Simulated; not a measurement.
A 65-atom cell of P interstitial in silicon, charge −1, off equilibrium (a step of a relaxation). Method: PBE, PAW (plane waves to 420 eV). 2×2×2 shifted k-points, no spin polarisation. The relaxation began from the geometry relaxed at the charge before, with small random moves. Other starts of this defect can end lower.

```
65
Lattice="10.940 0.000 0.000 0.000 10.940 0.000 0.000 0.000 10.940" Properties=species:S:1:pos:R:3 pbc="T T T"
Si    -0.051    -0.057    -0.028
Si    -0.150     2.727     2.717
Si     1.324     1.360     1.228
Si     1.383     4.232     4.140
Si     2.769    -0.150     2.730
Si     2.724     2.748    -0.030
Si     4.243     1.369     4.082
Si     4.093     4.114     1.389
Si    -0.009     0.034     5.447
Si    -0.007     2.741     8.224
Si     1.321     1.335     6.890
Si     1.368     4.107     9.558
Si     2.740     0.000     8.225
Si     2.733     2.772     5.618
Si     4.108     1.366     9.555
Si     4.156     4.159     6.864
Si     0.023     5.498    -0.031
Si    -0.004     8.187     2.736
Si     1.373     6.859     1.361
Si     1.364     9.560     4.122
Si     2.746     5.506     2.750
Si     2.735     8.206    -0.017
Si     4.106     6.854     4.106
Si     4.161     9.557     1.311
Si    -0.055     5.493     5.529
Si    -0.007     8.222     8.192
Si     1.365     6.846     6.853
Si     1.371     9.562     9.572
Si     2.741     5.494     8.205
Si     2.739     8.192     5.482
Si     4.106     6.826     9.582
Si     4.086     9.548     6.866
Si     5.503     0.023    -0.034
Si     5.540     2.756     2.746
Si     6.856     1.368     1.355
Si     6.852     4.109     4.105
Si     8.191     0.002     2.733
Si     8.204     2.740    -0.020
Si     9.539     1.381     4.138
Si     9.552     4.162     1.317
Si     5.491    -0.053     5.523
Si     5.492     2.744     8.208
Si     6.836     1.369     6.855
Si     6.833     4.111     9.586
Si     8.216     0.001     8.199
Si     8.187     2.737     5.472
Si     9.559     1.369     9.576
Si     9.546     4.081     6.872
Si     5.458     5.458     0.012
Si     5.488     8.213     2.732
Si     6.832     6.830     1.367
Si     6.840     9.564     4.102
Si     8.207     5.484     2.733
Si     8.199     8.196    -0.008
Si     9.560     6.844     4.103
Si     9.540     9.549     1.389
Si     5.503     5.508     5.447
Si     5.480     8.204     8.216
Si     6.850     6.852     6.842
Si     6.846     9.572     9.559
Si     8.199     5.485     8.212
Si     8.212     8.218     5.472
Si     9.565     6.847     9.569
Si     9.589     9.595     6.825
P      2.048     2.026     3.393
```

Which atoms (counted from 1) feel the largest forces, and how much energy is released by the end of this relaxation?


```csv
atom,Fx,Fy,Fz,size (eV/Å)
Si7,-0.37,-0.22,0.44,0.62
Si34,-0.22,0.05,-0.52,0.57
Si4,-0.32,-0.43,0.08,0.54
Si2,0.41,0.33,-0.11,0.54
Si39,-0.30,-0.25,-0.33,0.51
```
Relaxation lowers the energy by 0.94 eV.
